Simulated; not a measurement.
Base system: BP in the zinc blende structure (space group F-43m, No. 216; a = 4.5484 Å). Axes: x, y, z lie along the cube axes.

Method: plane-wave PAW DFT at the PBE level (unnamed code 420 eV), no spin-orbit coupling.

Base values:

- Pressure: 0.01 GPa
- Band gap: 1.25 eV

Modification: biaxial strain +0.42 %, plane normal [111], relaxed out of plane (Cartesian); in-plane vectors clamped, the third vector and the atoms free.

Q: What happens to the pressure, band gap and energy relative to the base?

A: The pressure (mean of the normal stresses, compression positive) decreases by 1.210 GPa, from 0.01 GPa to -1.21 GPa; the band gap falls by 0.02 eV to 1.23 eV; the energy increases by 0.6 meV/atom.

Stability against distortions was not tested.
